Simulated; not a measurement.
## Sensitivity of a calculation on LiTaO₃ (R3c, 10 atoms in the cell) to its settings

```
LiTaO3
1.0
    2.50614     1.44692     4.49628
   -2.50614     1.44692     4.49628
    0.00000    -2.89384     4.49628
Li Ta O
2 2 6
Direct
  0.71678   0.71678   0.71678
  0.21678   0.21678   0.21678
  0.00054   0.00054   0.00054
  0.50054   0.50054   0.50054
  0.77553   0.38569   0.13327
  0.13327   0.77553   0.38569
  0.38569   0.13327   0.77553
  0.63327   0.88569   0.27553
  0.88569   0.27553   0.63327
  0.27553   0.63327   0.88569
```

Base run A: PBEsol, PAW files made with PBE, self-consistent single point.

Its settings: kpoints.mp_grid.grid = 4 4 4; hamiltonian.xc = pbesol; hamiltonian.pseudopotentials = {kind: paw} (the program's default PAW files); scf.occupations.method = fixed.

The starting cell comes from a database of computed structures (which also holds hypothetical and non-ambient phases and stackings), without a prior relaxation at this level. Its lattice was rescaled by a random factor within 2.5 % of one. Spin-orbit coupling is off. In the base run, with a pressure of about 18 GPa the cell is away from its equilibrium volume at this level. The program's pressure includes its estimate of the finite-basis (Pulay) stress.

ΔF is the free energy per atom less that of run A. A dash stands where there is no value to compare (another energy zero or no entropy term, no result, no spin, no clean gap, or a mesh too coarse for one). Absolute energies have different zeros for different potentials, functionals, Hubbard and dispersion terms and are not compared across them.

These are the values that this program gave, and no reference.

Run A gave: pressure (GPa) 17.83; largest force (eV/Å) 0.833; gap on the mesh (eV) 4.173; k-points 13.

Runs:
- B: scf.occupations.method: fixed → methfessel_paxton; scf.occupations.width: default → 0.3 eV
- C: kpoints.mp_grid.grid: 4 4 4 → 7 7 7
- D: crystal.symmetry.detect: default → false
- E: hamiltonian.hubbard.sites: default → [{species: Ta, l: d, u_eff: 4.0}] eV; hamiltonian.hubbard.projectors: default → ortho-atomic [PBEsol+U]
- F: kpoints.mp_grid.shift: default → 0 0 0.5
- G: scf.algorithm: default → direct_min
- H: scf.mixing.preconditioner: default (the program chose Resta) → kerker; scf.mixing.q_tf: default → 0.5
- I: scf.mixing.algorithm: default (the program chose MSR1) → anderson; scf.mixing.beta: default → 0.2

Problem. What does run E change against A?

Solution. The pressure goes from 17.83 to 19.92 GPa, the largest force goes from 0.833 to 1.053 eV/Å and the gap on the mesh goes from 4.173 to 4.663 eV.

Problem. What does run F change against A?

Solution. The free energy stays essentially unchanged (within 1 meV/atom), the pressure stays at 17.83 GPa, the largest force hardly changes (0.833 to 0.834 eV/Å) and the gap on the mesh goes from 4.173 to 4.266 eV. The shifted mesh misses Γ, where the lowest empty level lies, so the wider gap comes from the sampling and is no change of the bands.

```csv
run,ΔF (meV/atom),pressure (GPa),largest force (eV/Å),gap on the mesh (eV),k-points
A,0.00,17.83,0.833,4.173,13
B,0.00,17.83,0.833,4.173,13
C,-0.05,17.83,0.833,4.148,44
D,0.00,17.83,0.833,4.173,36
E,–,19.92,1.053,4.663,13
F,-0.03,17.83,0.834,4.266,20
G,0.00,17.83,0.833,4.173,13
H,0.00,17.83,0.833,4.173,13
I,0.00,17.83,0.833,4.173,13
```

Keys are those of the program.
